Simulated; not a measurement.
Levels about the gap of amorphous In24O37Zn (62 atoms in a cell of 882 Å³, 6.43 g/cm³; zone centre alone, so wide bands show as single levels with stretches between that a denser mesh fills), at the geometry that PBE relaxed, where it gives 0.1 GPa on a denser mesh. The participation number counts the atoms over which a state spreads; weights are charges in smoothed Voronoi cells. The levels come from a single point, so bond lengths are those of that geometry. Method of the levels: PBE, scalar-relativistic without spin-orbit coupling. Sampling: the zone centre alone; Fermi-Dirac width 0.02 eV; no spin polarisation. At PBE the levels at the filled edge of the gap are localised (band-tail or defect states). The lowest empty level spreads over nearly the whole cell and belongs to a wide band, so the spacing of 0.25 eV is a value of this cell and of the zone centre alone.

It comes from a melt-quench run on a machine-learned potential (CHGNet), relaxed afterwards by DFT. O atoms were pushed apart under 1.9 Å during the dynamics, to hinder bonds among them. The hot cell started wider than the set density and was brought back towards it in steps. It is the lowest in DFT energy of 2 quenches. It is a model cell: composition and starting density were chosen by hand, and all elements were melted together. No dispersion term was used. Its density started from a set value of 6.47 and ended at 6.43 g/cm³. Cooling (nominally 330 K/ps over its main leg) ran many orders faster than in experiment, which tends to leave more defects and strain. One small periodic cell is one sample of the glass; other quenches scatter about these values. The volume was free in the relaxation, at fixed shape. Stress components on the final sampling reach 1.5 GPa.

```
E - E(highest filled), eV  filling  participation number        largest on  weight O  weight In  weight Zn
-------------------------  -------  --------------------  ----------------  --------  ---------  ---------
-0.37                       filled                  19.8   O, 4 neighbours      0.93       0.06       0.01
-0.32                       filled                  19.6   O, 3 neighbours      0.92       0.06       0.02
-0.25                       filled                  12.9   O, 4 neighbours      0.93       0.07       0.01
-0.23                       filled                  11.5   O, 3 neighbours      0.92       0.05       0.03
-0.17                       filled                   7.3   O, 3 neighbours      0.94       0.05       0.01
-0.08                       filled                  13.3   O, 3 neighbours      0.91       0.05       0.04
0.00                        filled                   8.6   O, 3 neighbours      0.89       0.06       0.05
0.25                         empty                  58.7  In, 5 neighbours      0.56       0.43       0.01
3.16                         empty                  33.8  In, 5 neighbours      0.60       0.40       0.00
3.24                         empty                  32.7  In, 5 neighbours      0.62       0.38       0.00
3.40                         empty                  39.6  In, 5 neighbours      0.62       0.38       0.00
3.49                         empty                  37.5  In, 5 neighbours      0.61       0.39       0.01
3.62                         empty                  40.2  In, 5 neighbours      0.61       0.38       0.01
3.74                         empty                  39.2  In, 6 neighbours      0.62       0.37       0.01
```

Most localised among these is the filled level at -0.17 eV, on a O atom, which has 3 neighbours (In 2.16 Å, In 2.17 Å, In 2.23 Å).
